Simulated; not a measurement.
Start of a relaxation of a free triangular strip chain of In atoms:

```
CELL_PARAMETERS angstrom
     14.00000     0.00000     0.00000
      0.00000    11.00000     0.00000
      0.00000     0.00000     3.24000
ATOMIC_POSITIONS crystal
  In 0.40357 0.50000 0.00000
  In 0.59643 0.50000 0.50000
```

Method: PBE (plane waves to 420 eV, PAW). Mesh 1×1×94. No spin polarisation, so a magnetic state wasn't tested. Isolated but for its images some 11 Å away. A hypothetical model. Values not marked SOC lack spin–orbit coupling. Fermi–Dirac width 0.02 eV. Atoms and the period are free.

**Question.** What does it relax into, and how much energy is released?

**Answer.** The free energy falls by 0.167 eV a period.

```
CELL_PARAMETERS angstrom
     14.00000     0.00000     0.00000
      0.00000    11.00000     0.00000
      0.00000     0.00000     2.90740
ATOMIC_POSITIONS crystal
  In 0.39800 0.50000 0.00000
  In 0.60200 0.50000 0.50000
```
